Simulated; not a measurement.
**Cs2SnI6, pressure series**

Start from Cs$_{2}$SnI$_{6}$ (space group Fm-3m, No. 225; a = 11.550 Å).

Cell and atoms are relaxed at each pressure.

Computed with PBEsol (PAW, spin-orbit coupling left out).

```
pressure (GPa)  volume per atom (Å³/atom)
--------------  -------------------------
-1                                 52.253
0                                  42.803
0.3                                     ?
0.7                                40.658
1.5                                38.992
3                                  36.818
5                                  34.769
7.5                                32.940
10                                 31.539
```

**Question.** Fit the third-order Birch–Murnaghan form P(V) = (3B₀/2)[(V₀/V)^(7/3) − (V₀/V)^(5/3)]·[1 + (3/4)(B₀′ − 4)((V₀/V)^(2/3) − 1)] (squares taken in P) to the rows shown and predict the withheld row.

**Answer.** Least squares on the printed values gives V₀ = 42.929 Å³/atom, B₀ = 11.2 GPa, B₀′ = 7.3; this predicts 41.891 Å³/atom, and the run gives 41.766 Å³/atom, 0.125 lower.

Load acts through the strain it causes; cell and atoms are relaxed under it. Whether these cells are dynamically stable was not tested. Competing high-pressure phases were not computed. All final runs are without spin polarisation.
